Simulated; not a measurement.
**A computed series for MoSi2: response to strain**

The parent structure is MoSi₂ (space group I4/mmm, No. 139; relaxed with 0.1 eV smearing).

```xyz
3
Lattice="-1.6084 1.6084 3.9374 1.6084 -1.6084 3.9374 1.6084 1.6084 -3.9374" Properties=species:S:1:pos:R:3 pbc="T T T"
Mo     0.0000     0.0000     0.0000
Si     0.0000     0.0000     2.6386
Si     0.0000     0.0000     5.2361
```

Cartesian axes are those of the cell as printed.

Strains are applied to the cell and any free atomic positions relax; under biaxial strain the out-of-plane vector relaxes too; under stress the whole cell relaxes.

Computed with PBE/PAW, scalar-relativistic without spin-orbit coupling, earlier PAW set.

Notes on the quantities. energy relative to the base: free energy F; pressure: mean of the normal stresses, compression positive.

```json
[
 {"case": "base", "energy relative to the base": "0 meV/atom", "shortest interatomic distance": "2.598 Å", "pressure": "0.0 GPa", "space group": "I4/mmm (No. 139)"},
 {"case": "biaxial strain −2.32 %, plane normal [001], relaxed out of plane", "energy relative to the base": "+23 meV/atom", "shortest interatomic distance": "2.582 Å", "pressure": "7.9 GPa", "space group": "I4/mmm (No. 139)"},
 {"case": "biaxial strain +0.97 %, plane normal [001], relaxed out of plane", "energy relative to the base": "[?]", "shortest interatomic distance": "2.586 Å", "pressure": "[?]", "space group": "I4/mmm (No. 139)"},
 {"case": "uniaxial strain ε_yy = +0.90 %", "energy relative to the base": "+1.3 meV/atom", "shortest interatomic distance": "2.596 Å", "pressure": "-1.7 GPa", "space group": "Immm (No. 71)"},
 {"case": "uniaxial strain ε_zz = +2.72 %", "energy relative to the base": "+14 meV/atom", "shortest interatomic distance": "2.634 Å", "pressure": "-5.4 GPa", "space group": "I4/mmm (No. 139)"},
 {"case": "uniaxial stress, 1 GPa tension along x", "energy relative to the base": "+0.1 meV/atom", "shortest interatomic distance": "2.596 Å", "pressure": "–", "space group": "Immm (No. 71)"}
]
```

Question: Complete the table.

Answer: 
- biaxial strain +0.97 %, plane normal [001], relaxed out of plane, energy relative to the base: +3.7 meV/atom
- biaxial strain +0.97 %, plane normal [001], relaxed out of plane, pressure: -2.9 GPa

Stability under load was not tested beyond the relaxation. All final runs are without spin polarisation.
